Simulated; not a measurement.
An input for ZnS 3C with twin stacking, 10 layers:

Input:
```yaml
crystal:
  lattice:
    - [3.849204867, 0.0, 0.0]
    - [-1.924602433, 3.333509198, 0.0]
    - [0.0, 0.0, 31.428625813]
  atoms:
    - { symbol: Zn, position: [0.0, 0.0, 0.0] }
    - { symbol: S, position: [0.0, 0.0, 0.075] }
    - { symbol: Zn, position: [0.3333333, 0.6666667, 0.1] }
    - { symbol: S, position: [0.3333333, 0.6666667, 0.175] }
    - { symbol: Zn, position: [0.6666667, 1.3333333, 0.2] }
    - { symbol: S, position: [0.6666667, 1.3333333, 0.275] }
    - { symbol: Zn, position: [0.0, 0.0, 0.3] }
    - { symbol: S, position: [0.0, 0.0, 0.375] }
    - { symbol: Zn, position: [0.3333333, 0.6666667, 0.4] }
    - { symbol: S, position: [0.3333333, 0.6666667, 0.475] }
    - { symbol: Zn, position: [0.6666667, 1.3333333, 0.5] }
    - { symbol: S, position: [0.6666667, 1.3333333, 0.575] }
    - { symbol: Zn, position: [0.3333333, 0.6666667, 0.6] }
    - { symbol: S, position: [0.3333333, 0.6666667, 0.675] }
    - { symbol: Zn, position: [0.0, 0.0, 0.7] }
    - { symbol: S, position: [0.0, 0.0, 0.775] }
    - { symbol: Zn, position: [0.6666667, 1.3333333, 0.8] }
    - { symbol: S, position: [0.6666667, 1.3333333, 0.875] }
    - { symbol: Zn, position: [0.3333333, 0.6666667, 0.9] }
    - { symbol: S, position: [0.3333333, 0.6666667, 0.975] }
basis:
  ecutwfc: 420
  ecutrho_ratio: 4
  xc_grid: 2
kpoints:
  mp_grid: { grid: [9, 9, 2] }
hamiltonian:
  xc: pbe
  dispersion: none
  pseudopotentials: { kind: paw }
scf:
  n_extra_bands: 15
  occupations: { method: fermi_dirac, width: 0.01 }
output:
  forces: true
  stress: true
  eigenstates:
    kpoints:
      - [0, 0, 0]
      - [0.5, 0, 0]
      - [0.5, 0, 0.5]
    e_range: [-4.0, 6.0]
    localisation: true
relax:
  f_tol: 0.01
  max_steps: 60
  cell: { fix: [a, b, gamma], stress_tol: 0.03 }
```

All values below come from PBE (plane waves to 420 eV, PAW). No spin–orbit coupling. Its k-point mesh 9×9×2, Fermi–Dirac width 0.01 eV.

Q: What does the end of the output print (band table and long remarks left out, numbers rounded to eight decimals)?

A: 
```
SCF converged after 6 iterations
Free energy (F): -42227.333281 eV
Harris-Foulkes:  -42227.333281 eV  (|F-HF|=7.28e-12)
Internal energy: -42227.333281 eV  (E = F + TS)
E sigma→0 (E₀):  -42227.333281 eV
Fermi energy:    6.521909 eV
--- Per-component energies (eV) ---
  E_band       = 12.804937
  E_kinetic    = 2377.943797
  E_local      = -20560.366714  (includes V_loc(G=0)·N_el)
  E_nonlocal   = 6429.216068
  E_hartree    = 8592.722041
  E_xc         = -2341.055872
  E_vxc        = -1391.576870  (∫ρ·V_xc dr)
  E_paw        = -24287.689742  (= ΣΔE_a)
  E_vpaw       = -4027.851984  (= ΣTr[D̂ρ^β])
  E_aug_tail   = -0.003549  (compensation charges beyond the density's cutoff)
  E_ewald      = -12438.099311
  E_smearing   = 0.000000  (= −TS)
  E_closure    = 0.000000  (closes the sum)
  Σ components = -42227.333281   (vs F -42227.333281, Δ=0.00e0)
--- Forces (eV/Å), atoms counted from 1 ---
  atom   1  Zn    0.00000000    0.00000000    -0.00558690
  atom   2  S     0.00000000    0.00000000     0.00939142
  atom   3  Zn     0.00000000     0.00000000     0.00128767
  atom   4  S      0.00000000    0.00000000    -0.00105566
  atom   5  Zn     0.00000000     0.00000000    -0.00099103
  atom   6  S     0.00000000    0.00000000     0.00091771
  atom   7  Zn     0.00000000     0.00000000    -0.00089545
  atom   8  S     0.00000000    0.00000000     0.00136333
  atom   9  Zn     0.00000000     0.00000000    -0.00046000
  atom  10  S     0.00000000    0.00000000    -0.00397140
  atom  11  Zn     0.00000000     0.00000000    -0.00558690
  atom  12  S      0.00000000     0.00000000     0.00939142
  atom  13  Zn    0.00000000    0.00000000     0.00128767
  atom  14  S      0.00000000     0.00000000    -0.00105566
  atom  15  Zn    0.00000000    0.00000000    -0.00099103
  atom  16  S      0.00000000     0.00000000     0.00091771
  atom  17  Zn    0.00000000    0.00000000    -0.00089545
  atom  18  S      0.00000000     0.00000000     0.00136333
  atom  19  Zn    0.00000000    0.00000000    -0.00046000
  atom  20  S      0.00000000     0.00000000    -0.00397140
  max |Σ_I F_I| component: 6.31e-7 eV/Å
--- Stress (GPa, compression-positive) ---
       -0.030993       0.000000       0.000000
        0.000000      -0.030993      0.000000
        0.000000      0.000000       0.022003
  P = ⅓ Tr σ = -0.0133 GPa (-0.133 kbar)
--- Relaxed structure (2 steps of the walk, 2 accepted, 1 SCFs on fresh bases) ---
  F+E_penalty+E_count = -42227.33328065 eV   max|allowed force component| = 9.391e-3 eV/Å   (the final SCF, on the basis selected at the relaxed cell)
  cell:  # Å, volume = 403.4200 Å³
    - [3.84920487, 0.0, 0.0]
    - [-1.92460243, 3.33350920, 0.0]
    - [0.0, 0.0, 31.44016236]
  atoms:
    - { symbol: Zn, position: [0.0, 0.0, 1.47316977e-5] }
    - { symbol: S, position: [0.0, 0.0, 0.07507488] }
    - { symbol: Zn, position: [0.33333333, 0.66666667, 0.10007649] }
    - { symbol: S, position: [0.33333333, 0.66666667, 0.17503950] }
    - { symbol: Zn, position: [0.66666667, 1.33333333, 0.20002166] }
    - { symbol: S, position: [0.66666667, 1.33333333, 0.27499591] }
    - { symbol: Zn, position: [0.0, 0.0, 0.29998022] }
    - { symbol: S, position: [0.0, 0.0, 0.37495423] }
    - { symbol: Zn, position: [0.33333333, 0.66666667, 0.39993488] }
    - { symbol: S, position: [0.33333333, 0.66666667, 0.47490749] }
    - { symbol: Zn, position: [0.66666667, 1.33333333, 0.50001473] }
    - { symbol: S, position: [0.66666667, 1.33333333, 0.57507488] }
    - { symbol: Zn, position: [0.33333333, 0.66666667, 0.60007649] }
    - { symbol: S, position: [0.33333333, 0.66666667, 0.67503950] }
    - { symbol: Zn, position: [0.0, 0.0, 0.70002166] }
    - { symbol: S, position: [0.0, 0.0, 0.77499591] }
    - { symbol: Zn, position: [0.66666667, 1.33333333, 0.79998022] }
    - { symbol: S, position: [0.66666667, 1.33333333, 0.87495423] }
    - { symbol: Zn, position: [0.33333333, 0.66666667, 0.89993488] }
    - { symbol: S, position: [0.33333333, 0.66666667, 0.97490749] }
```

Cost: around 6 core-minutes (rough).
